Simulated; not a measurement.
# A computed series for CdTe: pressure series

The parent structure is CdTe in the rock salt structure (space group Fm-3m, No. 225; a = 6.022 Å; a model cell).

Cell and atoms are relaxed at each pressure.

The values are results of Kohn–Sham DFT with the PBE-D3(BJ) functional, run with PAW and 420 eV plane waves, no spin-orbit coupling, not measurements.

| pressure (GPa) | volume per atom (Å³/atom) |
|---|---|
| -2 | 28.449 |
| -1 | 27.849 |
| 0 | 27.302 |
| 0.7 | 26.968 |
| 1.5 | 26.613 |
| 3 | 26.000 |
| 5 | 25.295 |
| 7.5 | ? |
| 10 | 23.898 |

Fit the third-order Birch–Murnaghan form P(V) = (3B₀/2)[(V₀/V)^(7/3) − (V₀/V)^(5/3)]·[1 + (3/4)(B₀′ − 4)((V₀/V)^(2/3) − 1)] (squares taken in P) to the rows shown and predict the withheld row.

Least squares on the printed values gives V₀ = 27.310 Å³/atom, B₀ = 54.1 GPa, B₀′ = 4.9; this predicts 24.543 Å³/atom, and the run gives 24.547 Å³/atom, 0.004 higher.

Load acts through the strain it causes; cell and atoms are relaxed under it. Whether these cells are dynamically stable was not tested. No other phases were tried under pressure. The base started in Pnma and relaxed to Fm-3m at this level. All final runs are without spin polarisation. This is not the structure that CdTe has at room temperature and ambient pressure.
